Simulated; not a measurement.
## Short convergence ladders for ZnSe (F-43m, 2 atoms in the cell)

```
CELL_PARAMETERS angstrom
      0.00000     2.82083     2.82083
      2.82083     0.00000     2.82083
      2.82083     2.82083     0.00000
ATOMIC_POSITIONS crystal
  Zn 0.00000 0.00000 0.00000
  Se 0.25000 0.25000 0.25000
```

Base method: LDA (PW92), default PAW files made with PBE (plane waves).

Base settings: basis.ecutwfc = 420 eV; kpoints.mp_grid.grid = 8 8 8; hamiltonian.xc = lda; hamiltonian.pseudopotentials = {kind: paw} (the program's default PAW files); scf.occupations.method = fermi_dirac; scf.occupations.width = 0.01 eV.

The count of work is k-points × plane waves × bands × iterations; it is no time. Core times come from one kind of shared machine, to one figure; runs under 30 s give none.

**Zone-centre phonons against the cutoff**

In this ladder: scf.occupations.method = fixed; scf.occupations.width = default; phonons.method = dfpt; phonons.dielectric = true; phonons.rigid_motions = translations.

The mesh stays at the base's, so the ladder's end is converged at best in this setting alone.

Frequencies are those of the unrelaxed cell, without the LO-TO term of polar crystals.

Only quantities that move along the ladder and can be compared are tabulated.

ε∞ and Born charges come from denser meshes that the program picks itself.

```csv
basis.ecutwfc,highest zone-centre frequency (cm⁻¹),largest Born charge (mean of the diagonal) (e),mean ε∞,core time / last (rough)
210 eV,189.3,2.094,7.583,1
250 eV,212.8,2.036,7.622,1
295 eV,201.4,2.041,7.649,1
355 eV,203.2,2.036,7.655,0.7
420 eV,203.4,2.036,7.655,0.7
505 eV,203.4,2.036,7.655,0.7
630 eV,203.4,2.036,7.655,1
```

Coarsest basis.ecutwfc that holds the mean ε∞ within 0.01 of the last step, with all finer ones: 295 eV; the step before is off by 0.034.

Coarsest basis.ecutwfc that holds the largest Born charge (mean of the diagonal) within 0.01 e of the last step, with all finer ones: 250 eV; the step before is off by 0.059 e.

Coarsest basis.ecutwfc that holds the highest zone-centre frequency within 5 cm⁻¹ of the last step, with all finer ones: 295 eV; the step before is off by 9.4 cm⁻¹.

**The size of the supercell around a displaced atom**

On ZnSe (F-43m, 4 atoms in the cell), and larger cells.

Steps: 2 x 1 x 1 supercell, one Zn atom moved by 0.02 angstrom along z; 2 x 2 x 1 supercell, one Zn atom moved by 0.02 angstrom along z; and so on, with the mesh thinned in proportion.

Only quantities that move along the ladder and can be compared are tabulated.

| atoms | largest change of a force by the displacement (eV/Å) | count of work / last | core time / last (rough) |
|---|---|---|---|
| 4 | 0.1175 | 0.071 | – |
| 8 | 0.1356 | 0.12 | 0.06 |
| 16 | 0.1221 | 0.25 | 0.2 |
| 36 | 0.1221 | 1.0 | 1 |

Smallest size that holds the largest change of a force by the displacement within 0.0005 eV/Å of the last step, with all finer ones: 16, at 0.25 of the last step's count of work and about 0.2 of the last step's time; the step before is off by 0.014 eV/Å.

On the base run: the starting cell has typed, rounded lattice constants, without a prior relaxation at this level. Its lattice was rescaled by up to half a per cent.

Keys are those of the program.
